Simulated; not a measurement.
Consider the energy of the reaction as written. Reaction: 4/9 cell B + 10/9 La (P6₃/mmc) → cell A. Negative: the products are lower in energy.

Cell A: a slab of Al (fcc, Fm-3m) cut along (111), 30 atoms, hexagonal cell of 5.71 Å (28.3 Å²), symmetry P-3m1 within 0.02 Å, 18.9 Å thick under 17 Å of vacuum, in-plane vectors held at the crystal's; planes from bottom to top: La | Al | Al3 | Al4 × 5 | Al3 | Al | La; Al missing from the crystal's sites; added, foreign or displaced atoms, above the top plane and below the bottom plane: two times Al bound to 6 Al at 3.04 Å; two times La bound to 3 Al at 3.02 Å; spin state with PBE: run without spin, k-point mesh 9×9×1.
```
CELL_PARAMETERS angstrom
      5.71499     0.00000     0.00000
      2.85750     4.94933     0.00000
      0.00000     0.00000    35.42375
ATOMIC_POSITIONS crystal
  Al 0.00199 0.00199 0.30426
  Al 0.16667 0.16667 0.36835
  Al 0.83436 0.33282 0.43441
  Al 0.00000 0.00000 0.50000
  Al 0.16667 0.16667 0.56660
  Al 0.82675 0.33663 0.63150
  Al 0.99801 0.99801 0.69574
  Al 0.00199 0.49602 0.30426
  Al 0.17325 0.66337 0.36850
  Al 0.83333 0.83333 0.43340
  Al 0.00000 0.50000 0.50000
  Al 0.16564 0.66718 0.56559
  Al 0.83333 0.83333 0.63165
  Al 0.99801 0.50398 0.69574
  Al 0.49602 0.00199 0.30426
  Al 0.66337 0.17325 0.36850
  Al 0.33282 0.33282 0.43441
  Al 0.50000 0.00000 0.50000
  Al 0.66718 0.16564 0.56559
  Al 0.33663 0.33663 0.63150
  Al 0.50398 0.99801 0.69574
  Al 0.50000 0.50000 0.27512
  Al 0.66337 0.66337 0.36850
  Al 0.33282 0.83436 0.43441
  Al 0.50000 0.50000 0.50000
  Al 0.66718 0.66718 0.56559
  Al 0.33663 0.82675 0.63150
  Al 0.50000 0.50000 0.72488
  La 0.16667 0.16667 0.76673
  La 0.83333 0.83333 0.23327
```

Cell B: a slab of Al (fcc, Fm-3m) cut along (111), 65 atoms, hexagonal cell of 8.57 Å (63.6 Å²), symmetry C2/m within 0.02 Å, 18.6 Å thick under 17 Å of vacuum, in-plane vectors held at the crystal's; planes from bottom to top: La | Al9 × 7 | La; added, foreign or displaced atoms, above the top plane and below the bottom plane: two times La bound to 3 Al at 2.95 Å; spin state with PBE: run without spin, k-point mesh 5×5×1.
```
CELL_PARAMETERS angstrom
      8.57249     0.00000     0.00000
      4.28625     7.42399     0.00000
      0.00000     0.00000    35.42375
ATOMIC_POSITIONS crystal
  Al 0.00505 0.00505 0.30554
  Al 0.11314 0.11314 0.36868
  Al 0.88955 0.22368 0.43392
  Al 0.00000 0.00000 0.50000
  Al 0.11057 0.11057 0.56560
  Al 0.88484 0.22296 0.63036
  Al 0.99495 0.99495 0.69446
  Al 0.00169 0.33299 0.29994
  Al 0.11327 0.44088 0.36887
  Al 0.88931 0.55394 0.43378
  Al 0.99939 0.33397 0.50058
  Al 0.11069 0.44606 0.56622
  Al 0.88673 0.55912 0.63113
  Al 0.99485 0.34131 0.69402
  Al 0.00515 0.65869 0.30598
  Al 0.11516 0.77704 0.36964
  Al 0.88943 0.88943 0.43440
  Al 0.00061 0.66603 0.49942
  Al 0.11045 0.77632 0.56608
  Al 0.88686 0.88686 0.63132
  Al 0.99831 0.66701 0.70006
  Al 0.33299 0.00169 0.29994
  Al 0.44088 0.11327 0.36887
  Al 0.22201 0.22201 0.43508
  Al 0.33397 0.99939 0.50058
  Al 0.44606 0.11069 0.56622
  Al 0.22353 0.22353 0.63031
  Al 0.34131 0.99485 0.69402
  Al 0.33319 0.33319 0.30053
  Al 0.44534 0.44534 0.36587
  Al 0.22378 0.55475 0.43371
  Al 0.33354 0.33354 0.50051
  Al 0.44420 0.44420 0.56699
  Al 0.22232 0.55528 0.63436
  Al 0.33078 0.33078 0.70328
  Al 0.32970 0.66955 0.29678
  Al 0.44472 0.77768 0.36564
  Al 0.22368 0.88955 0.43392
  Al 0.33335 0.66665 0.50000
  Al 0.44525 0.77622 0.56629
  Al 0.22296 0.88484 0.63036
  Al 0.33045 0.67030 0.70322
  Al 0.65869 0.00515 0.30598
  Al 0.77704 0.11516 0.36964
  Al 0.55475 0.22378 0.43371
  Al 0.66603 0.00061 0.49942
  Al 0.77632 0.11045 0.56608
  Al 0.55528 0.22232 0.63436
  Al 0.66701 0.99831 0.70006
  Al 0.66955 0.32970 0.29678
  Al 0.77768 0.44472 0.36564
  Al 0.55580 0.55580 0.43301
  Al 0.66665 0.33335 0.50000
  Al 0.77622 0.44525 0.56629
  Al 0.55466 0.55466 0.63413
  Al 0.67030 0.33045 0.70322
  Al 0.66922 0.66922 0.29672
  Al 0.77647 0.77647 0.36969
  Al 0.55394 0.88931 0.43378
  Al 0.66646 0.66646 0.49949
  Al 0.77799 0.77799 0.56492
  Al 0.55912 0.88673 0.63113
  Al 0.66681 0.66681 0.69947
  La 0.11094 0.11094 0.76215
  La 0.88906 0.88906 0.23785
```

Reference: La (P6₃/mmc), 4 atoms in the cell, k-point mesh 18×18×6 on the run's own vectors. Conventional cell: a = b = 3.7694 Å, c = 12.1134 Å, α = β = 90.00°, γ = 120.00°.

All numbers come from an electronic-structure code, plane waves with PAW, the program's default PAW set, cutoff 420 eV, 500 eV for r2SCAN. The structures are at rest with PBE, within the held lattices; other levels are single points on them. Neutral cells; Fermi-Dirac smearing of at most 0.10 eV in the solids, energies taken to zero width. The lattices are those relaxed with PBE, so at other levels the solids can be strained, which adds to the spread. Larger cells are relaxed from a start prepared with the learned potential CHGNet, on a coarser mesh till forces fall under 0.03 eV/Å, which some starts already meet. A dispersion term (D3(BJ), or D4 for r2SCAN) was computed beside these levels and is taken off wherever the name lacks it. No zero-point or thermal terms. Cells are local rest points, mostly with their start's symmetry. Spin-orbit coupling is left out. No correction for cell size. The cells' k-point meshes differ in density, so the last digit is unsettled. Cell A has symmetry P-3m1 within 0.02 Å and got no random move, so less symmetric positions, which may lie lower, weren't tried. Cell B has symmetry C2/m within 0.02 Å and got no random move, so less symmetric positions, which may lie lower, weren't tried.

Levels: PBE, PBE+D3(BJ), LDA, PBEsol, r2SCAN, r2SCAN+D4.

**Question.** At which levels does the right-hand side lie lower?

**Answer.** too close to call: PBE (-0.07), PBE+D3(BJ) (-0.06), PBEsol (0.05); uphill: LDA (0.15); downhill: r2SCAN (-0.11), r2SCAN+D4 (-0.14) (values in eV; within 0.10 eV of zero counts as too close to call). The levels shown span 0.29 eV, from r2SCAN+D4 (-0.14) to LDA (0.15). They disagree on the sign.
